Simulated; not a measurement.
## Cu3N: energy against strain

Cu3N (anti-ReO3 type, Pm-3m, 13.341 Å³/atom and stress up to 0.01 GPa in the relaxed cell) under an equal strain ε in the (111) plane with the normal axis free, as in a coherent film. PBEsol in a plane-wave DFT program (PAW, default set), 420 eV, 12×12×12 Γ-centred mesh, Fermi-Dirac smearing 0.05 eV; ions are relaxed, or left where forces stay under 0.02 eV/Å, within the symmetry of each cell.

Here s stands for strain and y for E less E0.

```csv
strain (%),E less E0 (meV/atom)
-2.50,?
-1.00,0.84
-0.50,0.22
0.00,0.00
0.50,0.20
1.00,0.79
```

The 5 complete rows are fitted with a parabola, y against s. Least squares gives y = 0.004 - 0.0240·s + 0.8114·s². Residuals (row less fit): 0.001, 0.001, -0.004, 0.005, -0.001; standard error 0.005 (degrees of freedom: 2). The quadratic coefficient over the volume, 0.8114 meV × 10⁴ × 0.1602 / 13.341 Å³, is the biaxial elastic modulus of this plane = 97.4 ± 0.6 GPa (± standard error of the fit, which holds the terms cut off).

**Question.** Estimate the missing y (s = -2.50); what did the run itself give?

**Answer.** y = 0.004 - 0.0240 × (-2.5) + 0.8114 × (-2.5)² = 5.135 meV/atom. The calculation gives 5.47 meV/atom, 0.335 meV/atom above the prediction (6.1 % of the range of y in the table). The row lies outside the fitted rows, so this is an extrapolation. The scatter of the fitted rows lies at the last printed digit.

A polynomial of degree 3 through the 10 other runs of the series gives 5.44 there, so most of the miss is curvature that the fit leaves out. This level leaves no gap over 0.05 eV at strain -2.50, -1.00, -0.50, 0.00, 0.50, 1.00 %. The start is a measured cell from the literature; how it stands against other phases or cation orders wasn't checked. Rows are the converged runs of the series near zero and its far end; series whose fitted rows scatter by over a few per cent of the range, as at a crossing or softening among them, aren't shown in this form, nor equations of state whose B0' disagrees with the runs' pressures. Most that stay on the fit to the last digits aren't either.
